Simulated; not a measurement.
Input and output of a self-consistent single point for Bi2Se3 (R3m, 5 atoms in the cell) (unnamed code)

Level of theory: PBE (plane waves, PAW; the unnamed code).

Input:

Unnamed-code input:
```yaml
crystal:
  lattice:
    - [9.669288, -2.080350, 0.000000]
    - [9.669288, 2.080350, 0.000000]
    - [9.221700, 0.000000, 3.575365]
  atoms:
    - { symbol: Bi, position: [0.402737, 0.402737, 0.402737] }
    - { symbol: Bi, position: [0.599000, 0.599000, 0.599000] }
    - { symbol: Se, position: [0.000000, 0.000000, 0.000000] }
    - { symbol: Se, position: [0.212000, 0.212000, 0.212000] }
    - { symbol: Se, position: [0.788000, 0.788000, 0.788000] }
basis:
  ecutwfc: 420.0
kpoints:
  mp_grid: { grid: [4, 4, 4] }
hamiltonian:
  xc: pbe
  pseudopotentials: { kind: paw }
scf:
  occupations: { method: fermi_dirac, width: 0.02 }
output:
  forces: true
  eigenvalues: true
  stress: true
```

Output (repeated stretches shortened):

```
WARN dft: RAYON_NUM_THREADS=1 ignored (pool sized by the plan → 1); use --threads N
basis.fft_grid_basis auto: the FFT boxes are laid along the combinations [[1, 0, -1], [0, 1, -1], [0, 0, 1]] of the cell's own vectors, 4.161, 4.161 and 9.891 …
Pseudopotentials: kind: paw
Pseudopotential: Bi, paw, valence charge 15
Pseudopotential: Se, paw, valence charge 16
Crystal: 5 atoms, lattice volume = 143.841 Å³
Basis set: ecut = 420 eV, 2787 PW (Γ), FFT grids on a1−a3, a2−a3, a3, exchange–correlation on 60×60×144 points (8 copies of the dense FFT grid, shifted against one another)
Bands: 47, of which v1, the nominal top of the filled ones, is band 39 counted from 1 (38 counted from 0)
Symmetry: 6 space group operations
Space group: R3m (ITA 160), of the structure as read, at distance tolerance 5.2e-5 Å
k-points: 13 of 64 (time reversal used)
Initial density: superposition of atomic densities (neutral atoms: chi_scale 0, normalization atom), corrected by the library's trained network
Initial wavefunctions: pseudopotential atomic-orbital guess
Eigensolver: davidson
Functional: x = pbe(κ = 0.804, μ = 0.2195149727645171), c = pbe(β = 0.06672455060314922)
SCF iter   1: F=—  HF=-41202.227734 eV  |F-HF|=—  |Δ(HF+E_count)|=         —  Δρ=1.39e-3  dr2=5.22e-3  ethr=1.77e-3  ⟨swp⟩=7.5  Hψ=2406  notcnv=0
all-band conjugate gradients solve this SCF's bands
preconditioner: auto → Resta (q_TF=auto, 2.464 Å⁻¹)
SCF iter   2: F=—  HF=-41202.225764 eV  |F-HF|=—  |Δ(HF+E_count)|=   1.97e-3  Δρ=6.67e-4  dr2=7.49e-4  ethr=6.69e-6  ⟨swp⟩=2.2  Hψ=1177  notcnv=0  defer=20
SCF iter   3: F=—  HF=-41202.225868 eV  |F-HF|=—  |Δ(HF+E_count)|=   1.03e-4  Δρ=3.28e-4  dr2=1.90e-4  ethr=9.60e-7  ⟨swp⟩=2.6  Hψ=954  notcnv=0  defer=20
SCF iter   4: F=—  HF=-41202.225978 eV  |F-HF|=—  |Δ(HF+E_count)|=   1.10e-4  Δρ=1.11e-4  dr2=2.60e-5  ethr=2.44e-7  ⟨swp⟩=2.0  Hψ=902  notcnv=0  defer=20
SCF iter   5: F=—  HF=-41202.225990 eV  |F-HF|=—  |Δ(HF+E_count)|=   1.26e-5  Δρ=4.35e-5  dr2=3.36e-6  ethr=3.33e-8  ⟨swp⟩=2.3  Hψ=1035  notcnv=0  defer=20
SCF iter   6: F=—  HF=-41202.225994 eV  |F-HF|=—  |Δ(HF+E_count)|=   4.14e-6  Δρ=1.42e-5  dr2=5.11e-7  ethr=4.30e-9  ⟨swp⟩=2.0  Hψ=1097  notcnv=0  defer=20
SCF iter   7: F=-41202.225995 eV  HF=-41202.225995 eV  |F-HF|=4.04e-8  |Δ(HF+E_count)|=   3.81e-7  Δρ=5.98e-6  dr2=6.11e-8  ethr=1.28e-10  ⟨swp⟩=10.3  Hψ=2870  notcnv=0
SCF 1 converged in 7 iterations: F = -41202.225995 eV  dr2 = 6.11e-8
SCF converged after 7 iterations
Free energy (F): -41202.225995 eV
Harris-Foulkes:  -41202.225995 eV  (|F-HF|=4.04e-8)
Internal energy: -41202.225989 eV  (E = F + TS)
E sigma→0 (E₀):  -41202.225992 eV
Entropy (-TS):   -0.000005 eV (-0.001 meV/atom)
Fermi energy:    8.962151 eV
--- Per-component energies (eV) ---
  E_band       = -1353.365604
  E_kinetic    = 957.172035
  E_local      = -10423.338723  (includes V_loc(G=0)·N_el)
  E_nonlocal   = -663.310196
  E_hartree    = 4637.629361
  E_xc         = -616.609404
  E_vxc        = -584.357608  (∫ρ·V_xc dr)
  E_paw        = -27059.217431  (= ΣΔE_a)
  E_vpaw       = 85.207667  (= ΣTr[D̂ρ^β])
  E_aug_tail   = -0.002607  (compensation charges beyond the density's cutoff)
  E_ewald      = -8034.549024
  E_smearing   = -0.000005  (= −TS)
  E_closure    = 0.000000  (closes the sum)
  Σ components = -41202.225995   (vs F -41202.225995, Δ=0.00e0)
--- Forces (eV/Å), atoms counted from 1 ---
  atom   1  Bi    -0.66746575    -0.00000000    -0.08355780
  atom   2  Bi     0.37325747     0.00000000     0.04672685
  atom   3  Se     0.07376838     0.00000000     0.00923482
  atom   4  Se    -0.17396165    -0.00000000    -0.02177768
  atom   5  Se     0.39441935     0.00000000     0.04937604
  max |Σ_I F_I| component: 1.78e-5 eV/Å
--- Stress (GPa, compression-positive) ---
        1.754411       0.000000      -0.026429
        0.000000       1.965526       0.000000
       -0.026429       0.000000       1.962217
  P = ⅓ Tr σ = 1.8941 GPa (18.941 kbar)
  The stress holds the Pulay correction. Without it, at fixed plane waves, as pw.x and ABINIT print it: P = 1.8715 GPa
--- Band table (eV; the first three rows and the last of 13) ---
  k-point 0: bands = ["-38.6027", "-38.6027", "-38.5875", "-38.5875", "-38.5813", "-38.4763", "-38.4763", "-38.4707", "-38.4707", "-38.4679", "-38.2633", "-38.2508", "-38.2508", "-38.2089", "-38.2089", "-14.2931", "-14.2931", "-14.2791", "-14.2691", [...]
  k-point 1: bands = ["-38.6027", "-38.6026", "-38.5876", "-38.5875", "-38.5812", "-38.4763", "-38.4762", "-38.4707", "-38.4707", "-38.4679", "-38.2633", "-38.2509", "-38.2508", "-38.2089", "-38.2088", "-14.3011", "-14.2822", "-14.2765", "-14.2699", [...]
  k-point 2: bands = ["-38.6027", "-38.6026", "-38.5876", "-38.5875", "-38.5812", "-38.4763", "-38.4761", "-38.4707", "-38.4707", "-38.4678", "-38.2632", "-38.2509", "-38.2509", "-38.2088", "-38.2087", "-14.3108", "-14.2819", "-14.2774", "-14.2624", [...]
  k-point 12: bands = ["-38.6027", "-38.6027", "-38.5875", "-38.5875", "-38.5812", "-38.4763", "-38.4763", "-38.4707", "-38.4707", "-38.4679", "-38.2633", "-38.2508", "-38.2508", "-38.2089", "-38.2089", "-14.2931", "-14.2931", "-14.2791", [...]
```

The run converged in 7 iterations.

The starting cell has typed, rounded lattice constants, without a prior relaxation at this level. Its lattice was rescaled by up to half a per cent. One atom was moved a little off its site on purpose. Spin-orbit coupling is off. The unnamed code's pressure includes its estimate of the finite-basis (Pulay) stress.
